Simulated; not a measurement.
**Evanescent states of La$_{2}$O$_{3}$ (P-3m1, 5 atoms a cell, 16.4 Å³ an atom) along the normal of (110)**

The numbers are results of r2SCAN (plane waves, PAW), not measurements.

The gap is the functional's own, uncorrected, and κ follows it; spin-orbit coupling is left out.

Energies count from the valence-band top; κ is the least over a 6×6 mesh across the current.

| E (eV) | κ (1/Å) | where |
|---|---|---|
| 0.10 | 0.168 | off Γ |
| 0.30 | 0.259 | off Γ |
| 0.50 | 0.314 | off Γ |
| 0.70 | 0.354 | off Γ |
| 0.90 | 0.380 | Γ |
| 1.10 | … | Γ |
| 1.30 | … | Γ |
| 1.50 | … | Γ |
| 1.70 | … | Γ |
| 1.90 | … | Γ |
| 2.10 | … | Γ |
| 2.30 | … | Γ |
| 2.50 | … | Γ |
| 2.70 | … | Γ |
| 2.90 | … | Γ |
| 3.10 | 0.380 | Γ |
| 3.30 | 0.366 | Γ |
| 3.50 | 0.341 | Γ |
| 3.70 | 0.308 | Γ |
| 3.90 | 0.262 | Γ |
| 4.10 | 0.181 | Γ |

Fill in the missing entries.


- 1.10, κ (1/Å): 0.391
- 1.30, κ (1/Å): 0.400
- 1.50, κ (1/Å): 0.405
- 1.70, κ (1/Å): 0.409
- 1.90, κ (1/Å): 0.410
- 2.10, κ (1/Å): 0.409
- 2.30, κ (1/Å): 0.407
- 2.50, κ (1/Å): 0.403
- 2.70, κ (1/Å): 0.397
- 2.90, κ (1/Å): 0.390
